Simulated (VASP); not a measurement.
# La2O3: transverse stress against strain

La2O3 (a-type, P-3m1, 15.946 Å³/atom and stress up to 0.14 GPa in the relaxed cell, c along z) under an equal strain ε along x and y, with z held. PBEsol in VASP (plane waves, PAW), 600 eV, 10×10×6 Γ-centred mesh, Gaussian smearing 0.05 eV; ions are relaxed, or left where forces stay under 0.02 eV/Å, within the symmetry of each cell. Stress is positive for a compressed cell.

Here s stands for strain and y for stress zz.

| strain (%) | stress zz (GPa) |
|---|---|
| -3.00 | ? |
| -1.50 | 2.64 |
| -1.00 | 1.64 |
| -0.50 | 0.73 |
| 0.00 | -0.14 |
| 0.50 | -1.01 |
| 1.00 | -1.80 |
| 1.50 | -2.56 |

Problem. Using a straight line, estimate the missing y at s = -3.00 from the other rows, showing the fit.

Solution. Means: s 0, y -0.071. About the means, the sum of products is -12.110 and the sum of squares of s is 7.0000; the slope is their ratio. Least squares gives y = -0.071 - 1.7300·s. Residuals (row less fit): 0.116, -0.019, -0.064, -0.069, -0.074, 0.001, 0.106; standard error 0.089 (degrees of freedom: 5). The slope gives the elastic constant 2C13 = 173 ± 3 GPa (± standard error of the fit, which holds the terms cut off). At the withheld row, y = -0.071 - 1.7300 × (-3.0) = 5.119 GPa. The calculation gives 5.95 GPa, 0.831 GPa above the prediction (9.8 % of the range of y in the table). The row lies outside the fitted rows, so this is an extrapolation. From the scatter of the fitted rows alone, a prediction at this place has a standard error of 0.138 GPa, so the miss is 6.0 times that.

A polynomial of degree 2 through the 12 other runs of the series gives 5.90 there, so most of the miss is curvature that the fit leaves out. Rows are the converged runs of the series near zero and its far end, less any whose ions stayed unrelaxed beside relaxed ones; series whose fitted rows scatter by over a few per cent of the range, as at a crossing or softening among them, aren't shown in this form. Most that stay on the fit to the last digits aren't either.
